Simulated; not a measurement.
**A computed series for hypothetical rock salt GaSb: thickness series**

Start from GaSb in the rock salt structure (space group Fm-3m, No. 225; a = 5.710 Å; a hypothetical phase, not in the database extracts checked).

Free-standing slabs (2 atom(s) a layer) cut along (001) with 15 Å of vacuum; in-plane cell relaxed.

Method: PBE-D3(BJ), PAW, cutoff 420 eV, spin-orbit coupling left out.

Notes on the quantities. excess energy per area of both faces: slab less bulk energy over the cell's area: twice a surface energy; uncertain by up to 0.06 J/m²; layer's space group: with vacuum.

```json
[
 {"variant": "base", "excess energy per area of both faces": "–", "layer's space group": "–", "in-plane lattice parameter a": "4.037 Å", "shortest interatomic distance": "2.855 Å"},
 {"variant": "1 layer", "excess energy per area of both faces": "1.30 J/m²", "layer's space group": "P4/mmm (No. 123)", "in-plane lattice parameter a": "3.882 Å", "shortest interatomic distance": "2.745 Å"},
 {"variant": "2 layers", "excess energy per area of both faces": "0.81 J/m²", "layer's space group": "P4/nmm (No. 129)", "in-plane lattice parameter a": "3.797 Å", "shortest interatomic distance": "2.789 Å"},
 {"variant": "3 layers", "excess energy per area of both faces": "1.3 J/m²", "layer's space group": "P4/mmm (No. 123)", "in-plane lattice parameter a": "3.975 Å", "shortest interatomic distance": "2.811 Å"}
]
```

Slab and bulk use different k-meshes, which limits the precision of the excess energy. The slabs kept their starting symmetry: a mirror plane held the single layer and the middle layer of three flat, while both layers of the 2-layer slab were free to buckle and did so strongly. The low excess energy at 2 layers is therefore not a pure effect of thickness, and buckled forms of the other two slabs may lie lower. Whether these cells are dynamically stable was not tested. The base started in Pnma and relaxed to Fm-3m at this level. All final runs are without spin polarisation.
